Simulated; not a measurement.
Start of a relaxation of zinc blende AgI, (110) cell, strained to CdSe (AgI held in this type, which need not be the stable form; held in plane at the lattice of CdSe):

```
CELL_PARAMETERS angstrom
      4.38166     0.00000     0.00000
      0.00000     6.19481     0.00000
      0.00000     0.00000     4.89744
ATOMIC_POSITIONS crystal
  Ag 0.00000 0.00000 0.00000
  I  0.50000 0.25000 0.00000
  Ag 0.50000 0.50000 0.50000
  I  0.00000 0.75000 0.50000
```

The numbers are results of PBE (plane waves to 420 eV, PAW), not measurements. Spin–orbit coupling is left out. Its k-point mesh 7×5×6, Fermi–Dirac width 0.01 eV.

Held fixed: cell quantities a, b, angles; free forces relaxed under 0.01 eV/Å.

Task: What does it relax into, and how much energy is released?

Result: The energy falls by 0.144 eV, and the end has space group Imm2, which the start had and the run cannot lower.

```
CELL_PARAMETERS angstrom
      4.38166     0.00000     0.00000
      0.00000     6.19481     0.00000
      0.00000     0.00000     5.04474
ATOMIC_POSITIONS crystal
  Ag 0.00000 0.97895 0.00000
  I  0.50000 0.27105 0.00000
  Ag 0.50000 0.47895 0.50000
  I  0.00000 0.77105 0.50000
```
